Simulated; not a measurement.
Model: C(111) 1x1 surface, 12 top atoms, 3 bilayers, bottom bilayer H-capped and fixed, every top atom capped by H; cell 7.5 x 8.7 Å; about 5 Å thick over the host's atoms, 36 atoms held. All values below come from PBE-D3(BJ) (plane waves to 420 eV, PAW). k mesh 2 x 1 x 1. The slab states were run without spin polarisation. A thicker slab, a larger cell or a denser mesh can move such energies by a tenth of an eV or more. Energies are static: no zero-point or thermal part. Each state was relaxed from one prepared geometry.

End state of this step: SiH4 exchanges a ligand with a surface C-H group and H2 forms. Atoms near the product:

| atom | x (Å) | y (Å) | z (Å) |
|---|---|---|---|
| H(30) | 7.507 | 4.347 | 7.811 |
| H(31) | 8.791 | 6.568 | 7.812 |
| H(62) | 6.718 | 5.446 | 10.313 |
| H(63) | 3.785 | 6.568 | 7.812 |
| C(81) | 6.288 | 6.531 | 6.705 |
| H(94) | 5.069 | 4.347 | 7.811 |
| H(95) | 6.288 | 6.530 | 7.812 |
| Si(a0) | 10.062 | 4.353 | 8.736 |
| H(a1) | 10.056 | 2.981 | 9.325 |
| H(a2) | 11.252 | 5.037 | 9.324 |
| H(a3) | 5.975 | 5.528 | 10.390 |
| H(a4) | 8.877 | 5.045 | 9.324 |

What energy does it take to move H2 into the gas, one a cell, with the surface relaxed behind it, and what are its closest contacts before it leaves?

0.07 eV. Its closest contacts to the rest of the cell: H(62)...H(a4) 2.41 Å, H(a3)...H(a2) 2.55 Å, H(62)...H(95) 2.76 Å.
